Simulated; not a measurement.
# Response to strain in NbAs

Take NbAs (space group I4_1md, No. 109; relaxed with 0.1 eV smearing) as the base.

```
CELL_PARAMETERS angstrom
     -1.73693     1.73693     5.87465
      1.73693    -1.73693     5.87465
      1.73693     1.73693    -5.87465
ATOMIC_POSITIONS crystal
  Nb 0.99889 0.99889 0.00000
  Nb 0.74889 0.24889 0.50000
  As 0.41711 0.41711 0.00000
  As 0.16711 0.66711 0.50000
```

Cartesian axes are those of the cell as printed.

Strains are applied to the cell and any free atomic positions relax; under biaxial strain the out-of-plane vector relaxes too.

All numbers come from plane-wave PAW DFT at the PBE level (unnamed code 420 eV), without spin-orbit coupling.

Notes on the quantities. pressure: mean of the normal stresses, compression positive; energy relative to the base: free energy F.

| variant | pressure | energy relative to the base | shortest interatomic distance |
|---|---|---|---|
| base | 0.0 GPa | 0 meV/atom | 2.631 Å |
| biaxial strain +1.94 %, plane normal [001], relaxed out of plane | -3.7 GPa | +12 meV/atom | 2.642 Å |
| isotropic strain −2.35 % | 13.6 GPa | +49 meV/atom | 2.572 Å |
| isotropic strain +0.15 % | -0.7 GPa | +0.2 meV/atom | 2.635 Å |
| isotropic strain +0.95 % | -4.3 GPa | +7.1 meV/atom | 2.655 Å |
| isotropic strain +1.79 % | -7.7 GPa | +24 meV/atom | 2.676 Å |
| uniaxial strain ε_xx = +4.87 % | -7.2 GPa | +32 meV/atom | 2.655 Å |

Whether these cells are dynamically stable was not tested. All final runs are without spin polarisation.
